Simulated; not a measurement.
## MoPt (model structure, Pm-3m, No. 221): cohesive energy by level of theory

No measured value is used here.

```tsv
level (code)	value (eV/atom)	cell (Å³/atom)
LDA	(withheld)	15.21
PBE	5.69	16.02
PBEsol	6.52	15.48
r²SCAN	5.38	15.75
```

Problem. What belongs in the gaps?

Solution. 
- LDA, value (eV/atom): 7.37

Density-functional levels without +SOC have no spin–orbit coupling, which shifts binding energies of heavy elements. LDA, PBE, PBEsol, r²SCAN: the run has no spin polarisation, so it can have missed a magnetic state. LDA, PBE, PBEsol: the free Pt atom has no gap at the Fermi level and partly filled levels, so its electronic state is in doubt; under r²SCAN it has a gap. Each level is taken at its own relaxed cell. Cutoffs differ between the levels. The program's density-functional and Hartree–Fock values are scalar-relativistic unless marked +SOC, with PAW data made under PBE.

A model structure was made by putting elements into a prototype or built by hand; it is no filed structure, need not be a known phase, and can be a saddle point held by its symmetry.
